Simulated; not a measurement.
Start of a relaxation of wurtzite GaN, (0001) cell, strained to GaN -2.0% (held in plane at the lattice of GaN strained by -2 %):

```
CELL_PARAMETERS angstrom
      3.15378     0.00000     0.00000
     -1.57689     2.73125     0.00000
      0.00000     0.00000     5.31712
ATOMIC_POSITIONS crystal
  Ga 0.33333 0.66667 0.00000
  N  0.33333 0.66667 0.37600
  Ga 0.66667 0.33333 0.50000
  N  0.66667 0.33333 0.87600
```

Level of theory: PBE (plane waves to 420 eV, PAW). Scalar-relativistic, without spin–orbit coupling. Its k-point mesh 12×12×6, Fermi–Dirac width 0.01 eV.

Held fixed: cell quantities a, b, angles; free forces relaxed under 0.01 eV/Å.

### Question
What does it relax into, and how much energy is released?

### Answer
The energy falls by 0.008 eV, and the end has space group P6_3mc, which the start had and the run cannot lower.

```
CELL_PARAMETERS angstrom
      3.15378     0.00000     0.00000
     -1.57689     2.73125     0.00000
      0.00000     0.00000     5.29117
ATOMIC_POSITIONS crystal
  Ga 0.33333 0.66667 0.00207
  N  0.33333 0.66667 0.37393
  Ga 0.66667 0.33333 0.50207
  N  0.66667 0.33333 0.87393
```
